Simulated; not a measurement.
# Si (diamond structure), cut as sphere centred on an atom, 147 Si atoms under an ending of 100 H atoms, 1.79 nm across

Computed with PBE (plane waves to 420 eV, PAW).

k-points: zone centre alone; occupations: Fermi-Dirac, 0.020 eV; spin polarisation not allowed. Spin-orbit coupling is left out.

 The relaxation kept the symmetry of its start, so a lower minimum of less symmetry isn't excluded.

Levels round the gap, from the highest filled one. The participation number counts the atoms that a level spreads over, the last column its weight on the outer atoms and the ending.

```csv
level,E (eV),participation number,weight
"filled, level 337",-0.18,138,0.37
"filled, level 338",-0.18,138,0.37
"filled, level 339",-0.06,158,0.47
"filled, level 340",-0.06,158,0.47
"filled, level 341",-0.06,158,0.47
"filled, level 342",0.00,99,0.28
"filled, level 343",0.00,99,0.28
"filled, level 344",0.00,99,0.28
"empty, level 345",2.28,113,0.33
"empty, level 346",2.28,113,0.33
"empty, level 347",2.28,113,0.33
"empty, level 348",2.29,101,0.29
"empty, level 349",2.29,101,0.29
"empty, level 350",2.31,98,0.27
"empty, level 351",2.66,139,0.40
"empty, level 352",2.66,139,0.40
```
